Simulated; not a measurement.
cubic perovskite SrTiO3, (001) cell, strained to SrVO3 -2.0% (untilted and non-polar, as the cell's symmetry holds it, where a distortion can lie lower; held in plane at the lattice of SrVO3 strained by -2 %): strain -3.95 and -3.95 % in plane, +2.82 % along the normal after relaxing.

```yaml
crystal:
  lattice:
    - [3.78105, 0.00000, 0.00000]
    - [0.00000, 3.78105, 0.00000]
    - [0.00000, 0.00000, 4.04735]
  atoms:
    - { symbol: Sr, position: [0.00000, 0.00000, 0.00000] }
    - { symbol: O, position: [0.50000, 0.50000, 0.00000] }
    - { symbol: Ti, position: [0.50000, 0.50000, 0.50000] }
    - { symbol: O, position: [0.50000, 0.00000, 0.50000] }
    - { symbol: O, position: [0.00000, 0.50000, 0.50000] }
```

Levels used, each named beside its values: PBE (plane waves to 420 eV, PAW); HSE06 (plane waves to 420 eV, PAW). Geometries and values that name no level are of the first. No spin–orbit coupling; the runs are not spin-polarised; PBE gaps are too small against experiment. Its k-point mesh 8×8×8, Fermi–Dirac width 0.01 eV. HSE06 ran on meshes of its own (5×5×5); its edges and gaps are taken over the mesh and over extra points off it, mostly where PBE has its edges.

All levels ran on one geometry.

| level | mesh | gap (eV) | valence edge over the mean potential (eV) | conduction edge (eV) |
|---|---|---|---|---|
| PBE | 8×8×8 | 1.80 | 6.50 | 8.30 |
| HSE06 | 5×5×5 | (withheld) | (withheld) | (withheld) |

Task: Some entries are withheld; supply them.

Result: 
- HSE06, gap (eV): 3.29
- HSE06, valence edge over the mean potential (eV): 5.45
- HSE06, conduction edge (eV): 8.74
